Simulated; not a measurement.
Step 7 of a relaxation of a melt-quenched model of amorphous In$_{9}$Ga$_{9}$Zn$_{9}$O$_{38}$Zr. It is a model cell: composition and starting density were chosen by hand, and all elements were melted together.

```xyz
66
Lattice="9.6735 0.0398 0.0473 0.0398 9.2777 0.0103 0.0473 0.0103 9.2877" Properties=species:S:1:pos:R:3 pbc="T T T"
In     4.9610     1.7908     5.0855
In     5.2677     9.0951     7.9967
In     7.9517     1.4014     2.9390
In     8.5053     7.7201     1.1028
In     9.3464     7.3243     4.1419
In     1.9579    -0.0217     8.4803
In     2.5579     8.3765     5.1561
In     4.6319     1.4667     1.6829
In     2.8125     3.0704     7.0932
Ga     9.4114     4.3791     3.0707
Ga     6.3736     2.7784     7.7709
Ga     8.3770     0.9474     8.7517
Ga     4.1973     6.4223     6.8666
Ga     6.8531     6.0415     8.0965
Ga     1.5492     6.1276     1.2345
Ga     9.0012     7.8231     7.0526
Ga     1.9086     2.5063     4.2152
Ga     2.1006     3.0663     1.1447
Zn     9.0536     2.2833     6.1189
Zn     3.9060     5.1170     3.6669
Zn     4.1142     7.7497     1.7738
Zn     6.8289     4.6386     5.1382
Zn     8.8915     4.3464    -0.1122
Zn     0.3516     5.1695     6.1949
Zn     6.7933     4.8241     1.9886
Zn     4.2800     4.9482     0.0786
Zn     1.1232     0.2182     2.1147
O      3.3439     6.0116     1.7711
O      6.4390     1.3075     9.0989
O      3.2788     5.0415     7.6737
O      9.6613     6.1677     2.3558
O      3.2674     8.2131     7.1882
O      7.6006     5.9050     0.6250
O      5.9789     2.0089     3.1798
O      1.9379     2.0447     8.7847
O      5.2179     6.9592     8.5323
O      4.6513     2.0363     7.2628
O      3.9275     3.3822     1.1630
O      6.1144     4.3600     8.6536
O      2.7273     1.1687     5.3135
O      6.8850     2.8272     5.8753
O      5.5567     9.1026     5.8463
O      8.2245     3.4598     1.9715
O      7.6591     8.3323     2.9833
O      3.9256     6.7473     4.9712
O      1.5090     3.8995     2.9681
O      7.9291     7.9910     5.5163
O      8.4390     2.7317     8.0601
O      9.0374     0.6113     1.2243
O      7.7350     8.3619     8.4746
O      1.0718     3.4040     5.9700
O      0.8534     7.0988     5.9421
O      8.7343     5.9062     7.5866
O      3.6397     3.4840     4.6929
O      5.9123     5.5424     3.5090
O      1.0309     7.7517     0.4341
O      9.5373     1.8065     4.2450
O      0.0632     0.2633     7.3980
O      1.4563     8.1410     3.4035
O      8.7151     5.1151     4.6275
O      1.1182     4.5261     0.3499
O      2.4142     1.5773     2.3880
O      4.8772     8.7165     3.1893
O      3.8914     9.2063     0.4612
O      6.0850     6.1113     6.2515
Zr     6.0724     7.6747     4.5234
```

Computed with PBE, scalar-relativistic without spin-orbit coupling (plane waves to 420 eV, PAW). Sampling: the zone centre alone; Fermi-Dirac width 0.02 eV; no spin polarisation.

Task: List the forces that the calculation returns.

Result: 
| atom | Fx | Fy | Fz |
|---|---|---|---|
| In1 | 0.06 | 0.02 | 0.11 |
| In2 | 0.01 | 0.02 | 0.03 |
| In3 | 0.01 | -0.02 | -0.06 |
| In4 | -0.17 | -0.37 | 0.00 |
| In5 | -0.15 | -0.04 | 0.01 |
| In6 | 0.09 | -0.05 | -0.09 |
| In7 | 0.05 | -0.05 | 0.04 |
| In8 | -0.08 | -0.20 | 0.02 |
| In9 | 0.03 | 0.03 | 0.08 |
| Ga10 | 0.00 | -0.02 | 0.03 |
| Ga11 | 0.03 | 0.12 | 0.10 |
| Ga12 | 0.06 | 0.07 | 0.04 |
| Ga13 | 0.01 | 0.03 | -0.05 |
| Ga14 | -0.05 | 0.01 | 0.07 |
| Ga15 | -0.03 | -0.10 | 0.00 |
| Ga16 | -0.03 | 0.10 | 0.00 |
| Ga17 | 0.00 | -0.06 | 0.01 |
| Ga18 | -0.40 | -0.04 | 0.01 |
| Zn19 | 0.04 | 0.01 | 0.03 |
| Zn20 | 0.06 | 0.03 | 0.02 |
| Zn21 | -0.11 | -0.09 | -0.13 |
| Zn22 | -0.03 | 0.07 | -0.05 |
| Zn23 | 0.08 | 0.01 | 0.02 |
| Zn24 | 0.03 | -0.01 | -0.01 |
| Zn25 | -0.31 | -0.04 | 0.06 |
| Zn26 | 0.03 | 0.07 | -0.05 |
| Zn27 | 0.04 | -0.14 | 0.02 |
| O28 | 0.04 | 0.13 | -0.05 |
| O29 | -0.01 | 0.03 | -0.05 |
| O30 | 0.01 | -0.03 | 0.00 |
| O31 | 0.03 | 0.02 | 0.00 |
| O32 | -0.05 | -0.01 | 0.03 |
| O33 | -0.08 | 0.03 | 0.02 |
| O34 | -0.02 | 0.01 | 0.01 |
| O35 | 0.03 | 0.08 | 0.04 |
| O36 | -0.05 | 0.05 | 0.09 |
| O37 | -0.02 | -0.03 | -0.03 |
| O38 | 0.51 | 0.03 | 0.00 |
| O39 | -0.03 | -0.08 | -0.09 |
| O40 | 0.00 | 0.03 | -0.03 |
| O41 | -0.06 | -0.02 | 0.00 |
| O42 | -0.06 | 0.09 | -0.02 |
| O43 | 0.01 | -0.05 | 0.07 |
| O44 | 0.03 | 0.02 | 0.04 |
| O45 | -0.02 | 0.04 | 0.04 |
| O46 | 0.03 | -0.02 | -0.02 |
| O47 | 0.06 | -0.06 | 0.03 |
| O48 | -0.01 | -0.07 | -0.07 |
| O49 | 0.08 | 0.29 | 0.02 |
| O50 | 0.02 | -0.06 | -0.04 |
| O51 | 0.01 | -0.01 | -0.02 |
| O52 | -0.02 | 0.01 | 0.05 |
| O53 | 0.01 | -0.07 | -0.09 |
| O54 | 0.06 | -0.01 | -0.01 |
| O55 | 0.17 | 0.06 | -0.04 |
| O56 | 0.05 | 0.13 | 0.10 |
| O57 | -0.05 | 0.01 | 0.00 |
| O58 | 0.04 | -0.03 | 0.02 |
| O59 | 0.08 | 0.19 | -0.15 |
| O60 | 0.04 | 0.01 | 0.03 |
| O61 | -0.02 | -0.01 | -0.01 |
| O62 | -0.05 | 0.00 | -0.01 |
| O63 | 0.02 | 0.00 | -0.11 |
| O64 | 0.01 | 0.04 | -0.01 |
| O65 | 0.01 | -0.03 | 0.08 |
| Zr66 | -0.06 | -0.09 | -0.10 |
(forces in eV/Å)
